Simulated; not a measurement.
Lattice thermal conductivity of AlSb in the zinc blende structure at 300 K from the phonon Boltzmann equation with three-phonon and isotope scattering (plane waves, PAW). Reference run: PBEsol, third-order constants from a 54-atom supercell out to 5.6 Å, harmonic mesh 6×6×6, k mesh 6×6×6, scattering mesh 15×15×15. Dynamical quadrupoles are not included in the interpolation of the phonons between the solved wave vectors. Spin-orbit coupling is not included. Unless called populations, κ holds the coherence term between modes besides the Boltzmann populations.

```
run                highest ν (THz)  κ (W/m/K)
-----------------  ---------------  ---------
PBEsol, reference            10.09         90
LDA                          10.25          …
PBE                           9.86         93
r2SCAN                       10.29        120
```

Problem. Fill in the missing entries.

Solution. 
- LDA, κ (W/m/K): 94

The PAW data sets were generated under PBE and serve the other functionals too.

The program is a first-principles code.
